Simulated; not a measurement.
**One base run on InSe (P6_3/mmc, 8 atoms in the cell) and variants with one or two settings moved**

```
InSe
1.0
    4.08013     0.00000     0.00000
   -2.04006     3.53349     0.00000
    0.00000     0.00000    17.59401
In Se
4 4
Direct
  0.33333   0.66667   0.33030
  0.66667   0.33333   0.66970
  0.66667   0.33333   0.83030
  0.33333   0.66667   0.16970
  0.33333   0.66667   0.59732
  0.66667   0.33333   0.40268
  0.66667   0.33333   0.09732
  0.33333   0.66667   0.90268
```

Base run A: HSE06, default PAW files made with PBE, self-consistent single point.

Its settings: basis.ecutwfc = 420 eV; kpoints.mp_grid.grid = 4 4 1; hamiltonian.xc = hse06; hamiltonian.pseudopotentials = {kind: paw} (the program's default PAW files); scf.occupations.method = gaussian; scf.occupations.width = 0.02 eV.

The starting cell comes from a database of computed structures (which also holds hypothetical and non-ambient phases and stackings), without a prior relaxation at this level. Its lattice was rescaled by a random factor within 2.5 % of one. The program's pressure includes its estimate of the finite-basis (Pulay) stress.

ΔF is the free energy per atom less that of run A. A dash stands where there is no value to compare (another energy zero or no entropy term, no result, no spin, no clean gap, or a mesh too coarse for one). Total energies depend on the potentials, the functional and any Hubbard or dispersion term, so they are compared only between runs that share all of them.

Run A gave: pressure (GPa) -1.21; largest force (eV/Å) 0.320; gap on the mesh (eV) 1.193.

Runs:
- B: hamiltonian.xc: hse06 → pbesol [PBEsol]
- C: hamiltonian.xc: hse06 → pbe0 [PBE0]
- D: scf.convergence.dr2_threshold: default (1e-07 eV) → 1e-06 eV
- E: scf.mixing.preconditioner: default (the program chose none) → none

**Question.** What does run B change against A?

**Answer.** The pressure goes from -1.21 to -1.73 GPa, the largest force goes from 0.320 to 0.210 eV/Å and the gap on the mesh goes from 1.193 to 0.365 eV.

**Question.** What does run C change against A?

**Answer.** The pressure goes from -1.21 to -1.36 GPa, the largest force goes from 0.320 to 0.335 eV/Å and the gap on the mesh goes from 1.193 to 1.827 eV.

| run | ΔF (meV/atom) | pressure (GPa) | largest force (eV/Å) | gap on the mesh (eV) |
|---|---|---|---|---|
| A | 0.00 | -1.21 | 0.320 | 1.193 |
| B | – | -1.73 | 0.210 | 0.365 |
| C | – | -1.36 | 0.335 | 1.827 |
| D | 0.00 | -1.21 | 0.320 | 1.193 |
| E | 0.00 | -1.21 | 0.320 | 1.193 |

Keys are those of the program.
